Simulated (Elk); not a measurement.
Sensitivity of a calculation on NdAs (P4/mmm, 2 atoms in the cell) to its settings

```xyz
2
Lattice="3.8838 0.0000 0.0000 0.0000 3.8838 0.0000 0.0000 0.0000 3.2766" Properties=species:S:1:pos:R:3 pbc="T T T"
Nd     0.0000     0.0000     0.0000
As     1.9419     1.9419     1.6383
```
Moments meant for the start (each program seeds them in its own way; μB, in the order of the atoms Nd As): 3.0 0.0.

Base run A: PBEsol, all-electron FP-LAPW, Elk's shipped species files, default APW+lo basis run with Elk 10.2.4, self-consistent single point.

Its settings: xctype = 22; spinpol = true; swidth = 0.00367493 Ha; ngridk = 4 4 5; reducebf = 0.5; nempty = 8 per atom; maxscl = 100; bfcmt = [[0.0, 0.0, -1.5], [0.0, 0.0, 0.0]].

At ambient conditions NdAs has the rock-salt structure, so this tetragonal cell is not its ordinary phase. The starting cell comes from a database of computed structures (which also holds hypothetical and non-ambient phases and stackings), without a prior relaxation at this level. With one magnetic atom in the cell only a parallel order is possible. With open f shells several self-consistent states can exist, and run A, held to the crystal's symmetry, may not be in the lowest one. Differences from it can therefore include a change of state. The f electrons are in the valence without U or exact exchange, which can misplace them near the Fermi level. Spin-orbit terms, which matter for f shells, are left out except in run C. Values depend on the basis (sphere radii, cutoffs, local orbitals), which need not be converged. Without a gap this mesh is coarse (it stands for a supercell whose shortest vector is 16 Å).

ΔF is the free energy per atom less that of run A. A dash stands where there is no value to compare (another energy zero or no entropy term, no result, no spin, no clean gap, or a mesh too coarse for one). Absolute energies have different zeros for different potentials, functionals, Hubbard and dispersion terms and are not compared across them.

In an all-electron method the total energy should not depend on the sphere radii; what changes in run K is numerical (basis, radial mesh and core treatment) or comes from another state.

Run A gave: size of the net moment (μB/atom) 1.70; k-points 18; basis size 158; ending converged.

Runs:
- B: rgkmax: default → 9.9
- C: spinorb: default → true; lmaxi: default → 3 [PBEsol, spin-orbit coupling in second variation]
- D: epspot: default → 3.7e-12 Ha; epsengy: default → 3.7e-10 Ha
- E: lattice scaled by 1.03
- F: swidth: 0.00367493 Ha → 0.0110248 Ha
- G: symtype: default → 0
- H: spinpol: true → default; reducebf: 0.5 → default; bfcmt: [[0.0, 0.0, -1.5], [0.0, 0.0, 0.0]] → default
- I: rgkmax: default → 9
- J: tforce: default → true; nrmtscf: default → 3
- K: rmtscf: default → 0.7
- L: mixtype: default → 1; beta0: default → 0.1

Q: What does run B change against A?

A: The free energy goes down by 133 meV/atom and the size of the net moment stays at 1.70 μB/atom.

Q: What does run E change against A?

A: The free energy goes up by 114 meV/atom and the size of the net moment hardly changes (1.70 to 1.72 μB/atom).

| run | ΔF (meV/atom) | size of the net moment (μB/atom) | k-points | basis size | ending |
|---|---|---|---|---|---|
| A | 0.00 | 1.70 | 18 | 158 | converged |
| B | -133.0 | 1.70 | 18 | 360 | converged |
| C | – | 1.69 | 18 | 158 | converged |
| D | – | – | 18 | 158 | not converged |
| E | 114.0 | 1.72 | 18 | 170 | converged |
| F | -452.4 | 1.72 | 18 | 158 | converged |
| G | -399.7 | 1.70 | 80 | 158 | converged |
| H | 684.5 | – | 18 | 158 | converged |
| I | -126.3 | 1.70 | 18 | 286 | converged |
| J | 1040.6 | 1.70 | 18 | 158 | converged |
| K | 871.8 | 1.70 | 18 | 374 | converged |
| L | 6.0 | 1.70 | 18 | 158 | converged |

Run G, without symmetry, ends far below A with the same net moment: either it reaches a lower state, perhaps with a filling of the f orbitals that the symmetry forbids, or the shift is numerical. Mixing (L) can't change the energy of a given state, so its shift comes from another state or incomplete convergence. J only changes the radial mesh and asks for forces, so its large shift is numerical or due to another state, not a property of the crystal.
